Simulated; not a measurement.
# CsGeI3, element substitutions

Consider CsGeI₃ (space group R3m, No. 160; a = 8.446 Å, c = 10.847 Å (hexagonal axes)).

Each row replaces one element on all its sites; cell and atoms are relaxed.

Method: r2SCAN (PAW, spin-orbit coupling left out), earlier PAW set.

```json
[
 {"change": "base", "band gap": "1.16 eV", "density": "4.36 g/cm³", "shortest interatomic distance": "2.750 Å"},
 {"change": "Cs → H", "band gap": "1.07 eV", "density": "3.46 g/cm³", "shortest interatomic distance": "2.200 Å"},
 {"change": "Ge → Si", "band gap": "0.73 eV", "density": "4.14 g/cm³", "shortest interatomic distance": "2.661 Å"},
 {"change": "Cs → La", "band gap": "?", "density": "?", "shortest interatomic distance": "?"}
]
```

What belongs in the blanks?


- Cs → La, band gap: zero
- Cs → La, density: 3.80 g/cm³
- Cs → La, shortest interatomic distance: 2.917 Å

With I present, leaving out spin-orbit coupling can change the band edges. No phonon test of stability was made. As relaxed here, GeHI3 and LaGeI3 are hypothetical phases, not in the database extracts checked. For CsSiI3 in this form, whether it has been made was not checked. The base started in Cm and relaxed to R3m at this level. The final runs are not spin-polarised. GeHI3 and LaGeI3 changed markedly on relaxing and no longer have the parent's structure: H has three I neighbours at 2.200 Å, and the shortest distance in LaGeI3 is between La and Ge. The substituted cells started in R3m and ended in it; distortions to lower symmetry were not tested.
